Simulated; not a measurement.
**Bi2Se3: two layers a cell, second turned by 180° and not shifted, start P6_3/mmc**

Consider Bi2Se3 in the Bi2Te3 type structure (space group R-3m, No. 166; a = 4.145 Å, c = 29.266 Å (hexagonal axes)).

Modification: the layers are restacked (two layers a cell, second turned by 180° and not shifted, start P6_3/mmc; a/√3 is a third of the long diagonal of a hexagonal layer's cell, and shifts in brackets are in units of the in-plane vectors) and relaxed within that symmetry, which holds the facing Se atoms of neighbouring layers directly on top of each other, so the layers could not slide to a better stacking.

Method: DFT with r2SCAN+rVV10, PAW potentials and a 500 eV plane-wave cutoff, no spin-orbit coupling. Settings: 9×9×2 k-points, 0.05 eV Fermi–Dirac smearing, for the changed cell.

```tsv
quantity	base	changed	shift
density	7.49 g/cm³	6.88 g/cm³	-0.617 g/cm³
shortest interatomic distance	2.853 Å	2.848 Å	-0.005 Å
energy relative to the base (σ→0)	0 meV/atom	+25 meV/atom	+25 meV/atom
band gap	0.60 eV	0.92 eV	+0.32 eV
gap character (in this cell's own zone, which can be folded)	direct at Γ	indirect, Γ–M (43 % along) → Γ	–
```

Final structure:

```yaml
crystal:
  lattice:
    - [4.12616, 0.00000, 0.00000]
    - [-2.06308, 3.57336, 0.00000]
    - [0.00000, 0.00000, 21.45132]
  atoms:
    - { symbol: Se, position: [0.66667, 0.33333, 0.33670] }
    - { symbol: Bi, position: [0.33333, 0.66667, 0.40948] }
    - { symbol: Se, position: [0.00000, 0.00000, 0.50000] }
    - { symbol: Bi, position: [0.66667, 0.33333, 0.59052] }
    - { symbol: Se, position: [0.33333, 0.66667, 0.66330] }
    - { symbol: Se, position: [0.33333, 0.66667, 0.83670] }
    - { symbol: Bi, position: [0.66667, 0.33333, 0.90948] }
    - { symbol: Se, position: [0.00000, 0.00000, 0.00000] }
    - { symbol: Bi, position: [0.33333, 0.66667, 0.09052] }
    - { symbol: Se, position: [0.66667, 0.33333, 0.16330] }
```

Cost of the whole job for the changed cell (relaxation, final SCF and bands): very roughly 14 core-minutes.

With Bi present, leaving out spin-orbit coupling can change the band edges. No phonon test of stability was made. k-point labels follow each cell's own Brillouin zone.
